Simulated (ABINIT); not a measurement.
ABINIT is run on AgBr (Fm-3m, 2 atoms in the cell), and the run fails. The aim is a self-consistent single point with DFT, PBEsol, plane waves, norm-conserving pseudopotentials (PseudoDojo nc-sr-04 PBEsol standard).

This input was run:

```
# AgBr, PseudoDojo nc-sr-04 PBEsol standard
pp_dirpath "./"
pseudos "Ag.upf, Br_pbe.upf"
acell 3*1.0 Angstrom
rprim
        -0.0000000000    2.8606450000    2.8606450000
         2.8606450000    0.0000000000    2.8606450000
         2.8606450000    2.8606450000    0.0000000000
natom 2
ntypat 2
znucl 47 35
typat 1 2
xcart
         0.0000000000    0.0000000000    0.0000000000
         2.8606450000    2.8606450000    2.8606450000
      Angstrom
ecut 41
ixc -116133
occopt 1
nband 16
kptopt 1
ngkpt 7 7 7
nshiftk 1
shiftk 0 0 0
nstep 60
toldfe 1.0e-09
diemac 12
prtwf 0
prtden 0
enunit 1
```

Log, with long lists cut:

```
   HAVE_FC_IEEE_EXCEPTIONS          HAVE_FC_INT_QUAD             HAVE_FC_IOMSG

     HAVE_FC_ISO_C_BINDING  HAVE_FC_ISO_FORTRAN_2008        HAVE_FC_LONG_LINES

        HAVE_FC_MOVE_ALLOC  HAVE_FC_ON_THE_FLY_SHAPE           HAVE_FC_PRIVATE

         HAVE_FC_PROTECTED           HAVE_FC_SHIFTLR         HAVE_FC_STREAM_IO

            HAVE_FC_SYSTEM                HAVE_FFTW3          HAVE_FORTRAN2003

                 HAVE_HDF5             HAVE_HDF5_MPI        HAVE_LIBPAW_ABINIT

      HAVE_LIBTETRA_ABINIT                HAVE_LIBXC                  HAVE_MPI

                 HAVE_MPI2         HAVE_MPI2_INPLACE       HAVE_MPI_IALLGATHER

       HAVE_MPI_IALLREDUCE        HAVE_MPI_IALLTOALL       HAVE_MPI_IALLTOALLV

           HAVE_MPI_IBCAST         HAVE_MPI_IGATHERV        HAVE_MPI_INTEGER16

               HAVE_MPI_IO HAVE_MPI_TYPE_CREATE_S...               HAVE_NETCDF

       HAVE_NETCDF_FORTRAN   HAVE_NETCDF_FORTRAN_MPI           HAVE_NETCDF_MPI

             HAVE_OS_LINUX         HAVE_TIMER_ABINIT
 ++++++++++++++++++++++++++++++++++++++++++++++++++++++++++++++++++++++++++++++

 Netcdf library supports MPI-IO
-instrng: 30 lines of input have been read from file run.abi

 For atom type 1, psp file is ./Ag.upf
 For atom type 2, psp file is ./Br_pbe.upf

--- !ERROR
src_file: m_pspheads.F90
src_line: 133
mpi_rank: 0
message: |
    Fortran open returned iostat: 2 while opening file: ./Br_pbe.upf
    Runtime error message: Cannot open file './Br_pbe.upf': No such file or directory
...

 abinit_abort: decision taken to exit. Check above messages for more info
Abort(13) on node 0 (rank 0 in comm 0): application called MPI_Abort(MPI_COMM_WORLD, 13) - process 0

--- !ERROR
src_file: m_pspheads.F90
src_line: 133
mpi_rank: 0
message: |
    Fortran open returned iostat: 2 while opening file: ./Br_pbe.upf
    Runtime error message: Cannot open file './Br_pbe.upf': No such file or directory
...
```

### Question
Read the log: what does the program object to, and what is the fix?

### Answer
The fault is a potential or basis that cannot be found. The input names a file or set that is not where the program looks, or that does not exist under that name. To fix it, correct the name or place the file. The program stopped before any SCF iteration.

An input that runs soundly differs in these lines (not the only fix; some lines may just follow from the change or write a value another way):
```diff
-pseudos "Ag.upf, Br_pbe.upf"
+pseudos "Ag.upf, Br.upf"
```

With that input, the run converged in 11 iterations: free energy E − TS -4643.17 eV; top of the valence band (on the code's own zero) 4.89 eV; gap on the k-point mesh 0.58 eV; pressure -1.27 GPa (DFT, PBEsol, plane waves, norm-conserving pseudopotentials (PseudoDojo nc-sr-04 PBEsol standard)).

On the sound input: the starting cell comes from a database of computed structures (which also holds hypothetical and non-ambient phases and stackings), without a prior relaxation at this level. Its lattice was rescaled by a random factor within 2.5 % of one.
